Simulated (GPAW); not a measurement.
**Several settings converged on MoW (Cmm2, 2 atoms in the cell)**

```
MoW
1.0
    1.57139    -2.22313     0.00000
    1.57139     2.22313     0.00000
    0.00000     0.00000     4.46416
Mo W
1 1
Direct
  0.00000   0.00000   0.01120
  0.50000   0.50000   0.50000
```

Base method: PBEsol, GPAW PAW datasets PBEsol (made by gpaw-setup) (plane waves; GPAW).

Base settings: mode = pw; ecut = 600 eV; xc = PBEsol; kpts = 6 6 4; mesh shift (steps) = 0 0 0; occupations.name = fermi-dirac; occupations.width = 0.1 eV; nbands = -6; symmetry.symmorphic = false; symmetry.tolerance = 0.0005.

The count of work is k-points × plane waves × bands × iterations; it is no time. Core times come from one kind of shared machine, to one figure; runs under 30 s give none.

**The k-point mesh**

The second cell is the first with its lattice scaled by 0.98.

Only quantities that move along the ladder and can be compared are tabulated.

```tsv
kpts	free energy less the last step's (meV/atom)	energy of the compressed cell less the first (meV/atom)	pressure (GPa)	largest difference of a force vector from the last step's (eV/Å)	count of work / last	core time / last (rough)
2 2 2	123.03	16.89	-5.54	0.133	0.045	–
4 4 2	-71.78	28.86	-4.41	0.040	0.082	–
5 5 3	-17.48	49.41	-1.13	0.011	0.12	–
6 6 4	-41.36	44.99	-1.91	0.050	0.26	0.4
7 7 4	0.39	45.69	-1.71	0.028	0.36	0.6
11 11 7	0.00	48.36	-1.22	0.000	1.0	1
```

Coarsest kpts that holds the energy of the compressed cell less the first within 2 meV/atom: not settled: the last two steps still differ by 2.7 meV/atom, over half the tolerance, so the ladder does not show it.

State of the pressure at the end of the ladder: still drifting one way, by 0.70 GPa over the last two steps, so the last step is no safe reference.

Coarsest kpts that holds the forces within 0.02 eV/Å: not settled: the last two steps still differ by 0.028 eV/Å, over half the tolerance, so the ladder does not show it.

**The k-point mesh at a smearing width of 0.05 eV**

In this ladder: occupations.width = 0.05 eV.

The second cell is the first with its lattice scaled by 0.98.

Only quantities that move along the ladder and can be compared are tabulated.

| kpts | free energy less the last step's (meV/atom) | energy of the compressed cell less the first (meV/atom) | pressure (GPa) | largest difference of a force vector from the last step's (eV/Å) | count of work / last | core time / last (rough) |
|---|---|---|---|---|---|---|
| 5 5 3 | -10.91 | 51.31 | -0.83 | 0.019 | 0.075 | – |
| 8 8 5 | -2.73 | 47.48 | -1.34 | 0.023 | 0.32 | 0.4 |
| 10 10 6 | 4.84 | 46.85 | -1.42 | 0.029 | 0.55 | 0.5 |
| 14 14 8 | 0.00 | 46.57 | -1.55 | 0.000 | 1.0 | 1 |

Coarsest kpts that holds the energy of the compressed cell less the first within 2 meV/atom of the last step, with all finer ones: 8 8 5, at 0.32 of the last step's count of work and about 0.4 of the last step's time; the step before is off by 4.7 meV/atom.

Coarsest kpts that holds the pressure within 0.5 GPa of the last step, with all finer ones: 8 8 5, at 0.32 of the last step's count of work and about 0.4 of the last step's time; the step before is off by 0.72 GPa.

Coarsest kpts that holds the forces within 0.01 eV/Å: not settled: the last two steps still differ by 0.029 eV/Å, over half the tolerance, so the ladder does not show it.

**The SCF threshold**

Moved along: convergence.density, convergence.eigenstates.

The mesh stays at the base's, so the ladder's end is converged at best in this setting alone.

Only quantities that move along the ladder and can be compared are tabulated.

| convergence.energy | pressure (GPa) | largest difference of a force vector from the last step's (eV/Å) | count of work / last | core time / last (rough) |
|---|---|---|---|---|
| 0.004 eV/electron | -1.66 | 0.023 | 0.15 | 0.2 |
| 4e-05 eV/electron | -1.90 | 0.001 | 0.21 | 0.3 |
| 4e-07 eV/electron | -1.89 | 0.000 | 0.27 | 0.4 |
| 4e-14 eV/electron | -1.89 | 0.000 | 1.0 | 1 |

Coarsest convergence.energy that holds the forces within 0.02 eV/Å of the last step, with all finer ones: 4e-05 eV/electron, at 0.21 of the last step's count of work and about 0.3 of the last step's time; the step before is off by 0.023 eV/Å.

Coarsest convergence.energy that holds the pressure within 0.05 GPa of the last step, with all finer ones: 4e-05 eV/electron, at 0.21 of the last step's count of work and about 0.3 of the last step's time; the step before is off by 0.24 GPa.

On the base run: the starting cell comes from a database of computed structures (which also holds hypothetical and non-ambient phases and stackings), without a prior relaxation at this level. Its lattice was rescaled by up to half a per cent. One atom was moved a little off its site on purpose. Spin polarisation is off. Without a gap this mesh is coarse (it stands for a supercell whose shortest vector is 16 Å).
